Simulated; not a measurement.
**Pulling apart fcc Cu on a (311) plane**

A periodic column of 11 atoms of fcc Cu on a (311) plane, 12.0 Å high with a cross-section of 10.93 Å², is opened rigidly by δ between two planes (Cu and Cu) that lie 1.09 Å apart in the crystal; no atom relaxes. E is the energy per area over the closed crystal. It reaches 3.19 J/m² at δ = 3.5 Å and 3.235 J/m² at 7 Å, which is taken as W, the work of separation into unrelaxed faces. Rose's binding relation, made for metals, has E = W·[1 - (1 + t)·exp(-t)] with t = δ/λ, so each row gives a t, and t should be a line through zero in δ. At large t a small error in W moves t much: 1 % in W is about 0.05 at t = 3. The numbers are results of PBE (plane waves to 420 eV, PAW), not measurements. All rows share a 17×10×4 k mesh and Fermi-Dirac smearing of 0.1 eV (energies taken to zero smearing), without spin polarisation or spin-orbit coupling.

| δ (Å) | t | E (J/m²) |
|---|---|---|
| 0.30 | 0.50 | 0.295 |
| 0.45 | 0.76 | 0.567 |
| 0.60 | 1.01 | 0.864 |
| 0.80 | 1.35 | 1.259 |
| 1.00 | 1.68 | 1.624 |
| 1.70 | ? | ? |

The 5 complete rows are fitted with a straight line, t against δ. With u = δ - 0.63, the rows have u = -0.33000, -0.18000, -0.03000, 0.17000, 0.37000. Means: u 0, t 1.060. About the means, the sum of products is 0.51900 and the sum of squares of u is 0.30800; the slope is their ratio. Least squares gives t = 1.060 + 1.685·u. Residuals (row less fit): -0.004, 0.003, 0.001, 0.004, -0.003; standard error 0.004 (degrees of freedom: 3). The slope gives λ = 0.59 Å, and the line's value at δ = 0 is 0.00, where the relation has zero. The relation's largest opening stress is W/(e·λ) = 3.235/(2.718 × 0.59) × 10 = 20 GPa; the steepest step between computed openings has 20 GPa.

Task: What does the fit predict for t at δ = 1.70, and how far is the calculated value from it?

Result: u = 1.07000, so t = 1.060 + 1.685 × 1.07000 = 2.863. The calculation gives 2.90, 0.037 above the prediction (1.5 % of the range of t in the table). The row lies outside the fitted rows, so this is an extrapolation.

 Openings of 0.15, 1.3, 2.2 and 2.8 Å were run too and aren't shown. Only series are tabulated where E rises all the way to W of 0.6 J/m² or more and the shown t lie near a line through zero, so the table doesn't show how often the relation holds.

In energy, the predicted t means E = 3.235 × [1 - (1 + 2.86)·exp(-2.86)] = 2.52 J/m², against 2.54 J/m² from the run.

Each row is one calculation, so residuals can be the form's limits or numerical noise.
